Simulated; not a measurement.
**2 layers of WSe2, started at parallel, no shift (WSe2 trigonal-prismatic (1H); facing Se atop Se, which symmetry holds and which is mostly a maximum against sliding)**

Values marked by level come from PBE+D3(BJ) (plane waves to 420 eV, PAW); PBE (plane waves to 420 eV, PAW); r2SCAN (plane waves to 500 eV, PAW); PBE+D3(BJ) with spin-orbit coupling (plane waves to 420 eV, PAW); HSE06 (plane waves to 420 eV, PAW). Geometries and values that name no level are of the first. Values not marked SOC have no spin–orbit coupling. Its k-point mesh 12×12×1, Fermi–Dirac width 0.01 eV. HSE06 ran on meshes of its own (9×9×1); its edges and gaps are taken over the mesh and over extra points off it, mostly where PBE has its edges. A dipole correction is on.

- gap between facing atomic planes = 3.65 Å
- step of the vacuum level across the stack (top less bottom) = 0.00 eV
- interaction energy of the frozen layers = -23.8 meV/Å²
- interaction energy without the D3 term at this geometry = +4.9 meV/Å²
- interaction energy at r2SCAN, without a dispersion term, at this geometry = +1.5 meV/Å²
- r2SCAN gap over the mesh and listed points off it = 1.60 eV
- spacing and interaction energy when relaxed at plain PBE (a flat surface, so the spacing is loose) = 4.8 Å and -0.4 meV/Å²
- PBE gap over the mesh and listed points off it = 1.46 eV, indirect (lowest direct gap 1.64 eV)
- valence and conduction edges under the vacuum level of the lower face = 5.04 and 3.58 eV
- HSE06 gap at the same geometry = 1.96 eV
- PBE+SOC gap at the same geometry = 1.13 eV

```
CELL_PARAMETERS angstrom
      3.28548     0.00000     0.00000
     -1.64274     2.84531     0.00000
      0.00000     0.00000    27.82000
ATOMIC_POSITIONS crystal
  Se 0.66667 0.33333 0.31330
  W  0.33333 0.66667 0.37385
  Se 0.66667 0.33333 0.43436
  Se 0.66667 0.33333 0.56564
  W  0.33333 0.66667 0.62615
  Se 0.66667 0.33333 0.68670
```
